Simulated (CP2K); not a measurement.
## Convergence series on AgCO3 (R-3c, 10 atoms in the cell)

```xyz
10
Lattice="6.0313 0.0000 0.0000 3.9864 4.5260 0.0000 3.9864 1.8011 4.1522" Properties=species:S:1:pos:R:3 pbc="T T T"
Ag     7.0020     3.1635     2.0761
Ag     0.0000     0.0000     0.0000
C     10.5030     4.7453     3.1142
C      3.5010     1.5818     1.0381
O      6.5166     2.2380     0.0381
O      7.4874     4.0891     4.1141
O      5.0017     4.2785     2.0380
O      9.0023     2.0486     2.1142
O      5.9866     1.3923     3.1142
O      8.0173     4.9348     1.0381
```

Method: LDA (Pade form), GPW, DZVP-MOLOPT-SR-GTH basis, GTH-PADE potentials (GTH_POTENTIALS) (CP2K).

The starting cell comes from a database of computed structures (which also holds hypothetical and non-ambient phases and stackings), without a prior relaxation at this level. Values carry the incompleteness of an atom-centred basis. In the base run, with a pressure of about -4 GPa the cell is away from its equilibrium volume at this level. All runs are without spin polarisation, though Ag(II) is d9 and can carry a moment, so a magnetic state was not tried. The run gives no clean gap (levels at the Fermi energy touch, overlap or are partly filled at this smearing), which alone does not show that the compound is a metal.

Held fixed: REL_CUTOFF = 40 Ry; SMEAR/METHOD = FERMI_DIRAC; ELECTRONIC_TEMPERATURE = 1160.45 K; KPOINTS/SCHEME = MONKHORST-PACK 4 4 4; GAMMA_CENTERED = T; XC_FUNCTIONAL = PADE; Ag/BASIS_SET = DZVP-MOLOPT-SR-GTH-q11; Ag/POTENTIAL = GTH-PADE-q11; C/BASIS_SET = DZVP-MOLOPT-SR-GTH-q4; C/POTENTIAL = GTH-PADE-q4; O/BASIS_SET = DZVP-MOLOPT-SR-GTH-q6; O/POTENTIAL = GTH-PADE-q6; METHOD = GPW; EPS_DEFAULT = 1e-10; NGRIDS = 5; SCF_GUESS = ATOMIC; EPS_SCF = 1e-07; MAX_SCF = 100; ADDED_MOS = 11.

ΔF is the free energy per atom less that of the last row (1000 Ry).

```json
[
 {"CUTOFF": "200 Ry", "ΔF (meV/atom)": "0.76", "pressure (GPa)": "-4.31", "largest force (eV/Å)": "0.057"},
 {"CUTOFF": "250 Ry", "ΔF (meV/atom)": "-0.40", "pressure (GPa)": "-4.29", "largest force (eV/Å)": "0.048"},
 {"CUTOFF": "300 Ry", "ΔF (meV/atom)": "-0.25", "pressure (GPa)": "-4.30", "largest force (eV/Å)": "0.046"},
 {"CUTOFF": "350 Ry", "ΔF (meV/atom)": "-0.14", "pressure (GPa)": "-4.30", "largest force (eV/Å)": "0.046"},
 {"CUTOFF": "450 Ry", "ΔF (meV/atom)": "-0.11", "pressure (GPa)": "-4.30", "largest force (eV/Å)": "0.049"},
 {"CUTOFF": "500 Ry", "ΔF (meV/atom)": "0.03", "pressure (GPa)": "-4.30", "largest force (eV/Å)": "0.058"},
 {"CUTOFF": "580 Ry", "ΔF (meV/atom)": "0.05", "pressure (GPa)": "-4.31", "largest force (eV/Å)": "0.057"},
 {"CUTOFF": "650 Ry", "ΔF (meV/atom)": "-0.03", "pressure (GPa)": "-4.30", "largest force (eV/Å)": "0.054"},
 {"CUTOFF": "750 Ry", "ΔF (meV/atom)": "-0.08", "pressure (GPa)": "-4.30", "largest force (eV/Å)": "0.055"},
 {"CUTOFF": "880 Ry", "ΔF (meV/atom)": "-0.02", "pressure (GPa)": "-4.30", "largest force (eV/Å)": "0.057"},
 {"CUTOFF": "1000 Ry", "ΔF (meV/atom)": "0.00", "pressure (GPa)": "-4.30", "largest force (eV/Å)": "0.059"}
]
```

Energy within 0.5 meV/atom of the last row: from CUTOFF = 250 Ry on; the one before it is off by 0.76 meV/atom.

Pressure within 0.2 GPa of the last row: from CUTOFF = 200 Ry on, the coarsest one. The value it settles on is -4.3 GPa at this level of theory and with the other settings as held.

Left out of this page: 1 run of the series unsound by tests on forces, stress, charge or solver warnings.
